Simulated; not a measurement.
A computed series for BAs: response to strain

Consider BAs in the zinc blende structure (space group F-43m, No. 216).

```xyz
2
Lattice="0.0000 2.3839 2.3839 2.3839 0.0000 2.3839 2.3839 2.3839 0.0000" Properties=species:S:1:pos:R:3 pbc="T T T"
B      0.0000     0.0000     0.0000
As     1.1920     1.1920     1.1920
```

Cartesian axes are those of the cell as printed.

Strains are applied to the cell and any free atomic positions relax; under biaxial strain the out-of-plane vector relaxes too.

Computed with DFT with PBEsol, PAW potentials and a 420 eV plane-wave cutoff, no SOC.

Candidates:
(a) biaxial strain +1.25 %, plane normal [111], relaxed out of plane
(b) biaxial strain −2.08 %, plane normal [111], relaxed out of plane
(c) biaxial strain +2.50 %, plane normal [111], relaxed out of plane

Base values:

The smallest direct gap is 3.25 eV.

Question: Order them by smallest direct gap, highest first.

Answer: (a) biaxial strain +1.25 %, plane normal [111], relaxed out of plane (3.07 eV), (c) biaxial strain +2.50 %, plane normal [111], relaxed out of plane (2.92 eV), (b) biaxial strain −2.08 %, plane normal [111], relaxed out of plane (2.88 eV)

No phonon test of stability was made.
